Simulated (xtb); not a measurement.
xtb 6.7.1, GFN2-xTB: La(acac)3, 43 atoms. The geometry is a generated start, not checked to be a minimum at this level.

| Item | Result |
|---|---|
| method | GFN2-xTB |
| --acc | 1 (default) |
| --etemp (K) | 300 (default) |
| detailed input (--input) | none: ANC optimiser, Lindh (1995) Hessian, microcycle=20, maxdispl=1.0, hlow=0.01 (default) |
| basis functions | 115 |
| valence electrons | 120 |

Charge 0 and multiplicity 1 are set for this test and not shown to be the ground state.

The structure is relaxed from this start with --opt LEVEL for the levels crude, sloppy, loose, lax, normal, tight, vtight, extreme, once each. Up to the end of the extreme run atoms move by at most 1.9 Å along an axis.

**Question.** Which level is enough to come within 20 meV of the tightest end point?

**Answer.** tight: 114 cycles against 145, ending 0.29 meV above.

```tsv
level	cycles	energy above the extreme run (meV)	gradient norm (eV/Å)
crude	1	64	0.062
sloppy	1	64	0.062
loose	1	64	0.062
lax	1	64	0.062
normal	37	35	0.026
tight	114	0.29	0.020
vtight	136	0.029	0.0059
extreme	145	—	0.0014
```
